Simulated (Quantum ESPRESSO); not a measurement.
**Quantum ESPRESSO run on LaGa₃Pd (I-4m2, 5 atoms in the cell): self-consistent single point**

Computed with PBEsol, GBRV 1.5 ultrasoft (PBESOL) pseudopotentials (plane waves; Quantum ESPRESSO).

This input was run:

```fortran
&CONTROL
  calculation = 'scf'
  prefix = 'scf'
  outdir = './tmp/'
  pseudo_dir = './'
  tprnfor = .true.
  tstress = .true.
/
&SYSTEM
  ibrav = 7
  A = 4.301180000
  C = 10.634210000
  nat = 5
  ntyp = 3
  ecutwfc = 50
  ecutrho = 400
  occupations = 'smearing'
  smearing = 'mp'
  degauss = 0.0073499
/
&ELECTRONS
  conv_thr = 1.0d-10
/
ATOMIC_SPECIES
La   138.9055  la_pbesol_v1.uspp.F.UPF
Ga    69.7230  ga_pbesol_v1.4.uspp.F.UPF
Pd   106.4200  pd_pbesol_v1.4.uspp.F.UPF
ATOMIC_POSITIONS {angstrom}
La    0.000000000    0.000000000    0.000000000
Ga    0.000000000    0.000000000    6.576939859
Ga    0.000000000    0.000000000    4.057270141
Ga   -2.150590000    0.000000000    2.658552500
Pd    0.000000000    2.150590000    2.658552500
K_POINTS {automatic}
6 6 6  0 0 0
```

Output, abridged:

```
     G-vector sticks info
     --------------------
     sticks:   dense  smooth     PW     G-vecs:    dense   smooth      PW
     Sum        2793    1399    449                89631    31649    5793

     bravais-lattice index     =            7
     lattice parameter (alat)  =       8.1281  a.u.
     unit-cell volume          =     663.8150 (a.u.)^3
     number of atoms/cell      =            5
     number of atomic types    =            3
     number of electrons       =        84.00
     number of Kohn-Sham states=           50
     kinetic-energy cutoff     =      50.0000  Ry
     charge density cutoff     =     400.0000  Ry
     scf convergence threshold =      1.0E-10
     mixing beta               =       0.7000
     number of iterations used =            8  plain     mixing
     Exchange-correlation= SLA  PW   PSX  PSC
                           (   1   4  10   8   0   0   0)

     crystal axes: (cart. coord. in units of alat)
               a(1) = (   0.500000  -0.500000   1.236197 )
               a(2) = (   0.500000   0.500000   1.236197 )
               a(3) = (  -0.500000  -0.500000   1.236197 )

     reciprocal axes: (cart. coord. in units 2 pi/alat)
               b(1) = (  1.000000 -1.000000  0.000000 )
               b(2) = (  0.000000  1.000000  0.404466 )
               b(3) = ( -1.000000  0.000000  0.404466 )

     ./la_pbesol_v1.uspp.F.UPF
     Pseudo is Ultrasoft + core correction, Zval = 11.0
     Using radial grid of  995 points,  8 beta functions with:
     Q(r) pseudized with  8 coefficients,  rinner =    1.700   1.700   1.700
                                                       1.700   1.700   1.700
                                                       1.700

     ./ga_pbesol_v1.4.uspp.F.UPF
     Pseudo is Ultrasoft + core correction, Zval = 19.0
     Using radial grid of  871 points,  6 beta functions with:
     Q(r) pseudized with  8 coefficients,  rinner =    1.250   1.250   1.250
                                                       1.250   1.250

     ./pd_pbesol_v1.4.uspp.F.UPF
     Pseudo is Ultrasoft + core correction, Zval = 16.0
     Using radial grid of  887 points,  6 beta functions with:
     Q(r) pseudized with  8 coefficients,  rinner =    1.130   1.130   1.130
                                                       1.130   1.130

     atomic species   valence    mass     pseudopotential
     La               11.00   138.90550     La( 1.00)
     Ga               19.00    69.72300     Ga( 1.00)
     Pd               16.00   106.42000     Pd( 1.00)

      8 Sym. Ops. (no inversion) found

   Cartesian axes

     site n.     atom                  positions (alat units)
         1        La     tau(   1) = (   0.0000000   0.0000000   0.0000000  )
         2        Ga     tau(   2) = (   0.0000000   0.0000000   1.5291013  )
         3        Ga     tau(   3) = (   0.0000000   0.0000000   0.9432923  )
         4        Ga     tau(   4) = (  -0.5000000   0.0000000   0.6180984  )
         5        Pd     tau(   5) = (   0.0000000   0.5000000   0.6180984  )

     number of k points=    30  Methfessel-Paxton smearing, width (Ry)=  0.0073
                       cart. coord. in units 2pi/alat
        k(    1) = (   0.0000000   0.0000000   0.0000000), wk =   0.0092593
        k(    2) = (  -0.1666667   0.0000000   0.0674111), wk =   0.0740741
        k(    3) = (  -0.3333333   0.0000000   0.1348221), wk =   0.0740741
   [... 27 lines left out ...]

     Dense  grid:    89631 G-vectors     FFT dimensions: (  75,  75,  75)

     Smooth grid:    31649 G-vectors     FFT dimensions: (  54,  54,  54)

     Initial potential from superposition of free atoms

     starting charge      80.4706, renormalised to      84.0000

     negative rho (up, down):  1.583E-01 0.000E+00

     Self-consistent Calculation

     iteration #  1     ecut=    50.00 Ry     beta= 0.70
     Davidson diagonalization with overlap
     ethr =  1.00E-02,  avg # of iterations =  2.0

     negative rho (up, down):  6.995E-02 0.000E+00

     total energy              =   -1493.01163909 Ry
     estimated scf accuracy    <      67.22463073 Ry

     iteration #  2     ecut=    50.00 Ry     beta= 0.70
     Davidson diagonalization with overlap
     ethr =  1.00E-02,  avg # of iterations =  7.8

     negative rho (up, down):  4.404E-02 0.000E+00

     total energy              =   -1534.12191928 Ry
     estimated scf accuracy    <     174.92437572 Ry

     iteration #  3     ecut=    50.00 Ry     beta= 0.70
     Davidson diagonalization with overlap
     ethr =  1.00E-02,  avg # of iterations =  5.7

     negative rho (up, down):  6.496E-02 0.000E+00

     total energy              =   -1547.85294434 Ry
     estimated scf accuracy    <      14.94833790 Ry

   [... 12 blocks of this kind left out ...]

     iteration # 16     ecut=    50.00 Ry     beta= 0.70
     Davidson diagonalization with overlap
     ethr =  2.13E-12,  avg # of iterations =  5.3

     negative rho (up, down):  1.361E-01 0.000E+00

     total energy              =   -1546.07777802 Ry
     estimated scf accuracy    <          4.0E-10 Ry

     iteration # 17     ecut=    50.00 Ry     beta= 0.70
     Davidson diagonalization with overlap
     ethr =  4.78E-13,  avg # of iterations =  2.5

     negative rho (up, down):  1.361E-01 0.000E+00

     End of self-consistent calculation

          k = 0.0000 0.0000 0.0000 (  3919 PWs)   bands (ev):

   -80.7438 -80.7438 -80.7233 -80.5463 -80.5386 -80.5386 -80.5357 -80.5094
   -80.5094 -36.8591 -36.8283 -36.8283 -19.2087  -2.9806  -2.8173  -2.8173
    -1.4045  -1.4045  -1.3942  -1.3856  -1.3510  -1.1748  -1.0739  -1.0739
    -1.0575  -1.0540  -1.0406  -1.0016  -0.9681  -0.9681  -0.8946   3.5337
     7.8852   8.2392  10.1425  10.1425  10.6312  11.0128  11.3406  11.8239
    11.8239  12.9516  13.9070  14.8304  14.8304  15.6961  15.7387  15.7591
    15.7591  16.1241

          k =-0.1667 0.0000 0.0674 (  3959 PWs)   bands (ev):

   -80.7439 -80.7439 -80.7233 -80.5464 -80.5387 -80.5387 -80.5358 -80.5095
   -80.5094 -36.8591 -36.8285 -36.8283 -19.2051  -2.9734  -2.8978  -2.8155
    -1.4276  -1.4044  -1.3906  -1.3568  -1.3411  -1.1828  -1.1100  -1.0903
    -1.0588  -1.0429  -1.0295  -0.9960  -0.9583  -0.9576  -0.8936   3.8361
     7.4779   8.6374   9.9705  10.1053  10.3346  10.8413  11.1425  11.4774
    12.3727  12.9030  14.3533  14.5349  15.0719  15.6701  15.7030  15.7267
    15.7691  15.9315

   [... 28 blocks of this kind left out ...]

     the Fermi energy is    13.3762 ev

!    total energy              =   -1546.07777802 Ry
     estimated scf accuracy    <          5.5E-12 Ry
     smearing contrib. (-TS)   =      -0.00012959 Ry
     internal energy E=F+TS    =   -1546.07764843 Ry

     The total energy is F=E-TS. E is the sum of the following terms:
     one-electron contribution =   -1190.49042751 Ry
     hartree contribution      =     639.53298083 Ry
     xc contribution           =    -224.13405312 Ry
     ewald contribution        =    -770.98614863 Ry

     convergence has been achieved in  17 iterations

     negative rho (up, down):  1.361E-01 0.000E+00

     Forces acting on atoms (cartesian axes, Ry/au):

     atom    1 type  1   force =     0.00000000    0.00000000   -0.00000000
     atom    2 type  2   force =     0.00000000    0.00000000   -0.00027822
     atom    3 type  2   force =     0.00000000   -0.00000000    0.00027822
     atom    4 type  2   force =    -0.00000000    0.00000000    0.00000000
     atom    5 type  3   force =    -0.00000000    0.00000000    0.00000000

     Total force =     0.000393     Total SCF correction =     0.000012

     negative rho (up, down):  1.361E-01 0.000E+00
          total   stress  (Ry/bohr**3)                   (kbar)     P=      -24.84
  -0.00018919   0.00000000   0.00000000          -27.83        0.00        0.00
   0.00000000  -0.00018919   0.00000000            0.00      -27.83        0.00
   0.00000000   0.00000000  -0.00012821            0.00        0.00      -18.86

   JOB DONE.
```

The run converged in 17 iterations.

The starting cell comes from a database of computed structures (which also holds hypothetical and non-ambient phases and stackings), without a prior relaxation at this level. Spin polarisation is off.

Cost on one core of a shared machine: roughly 8 min.
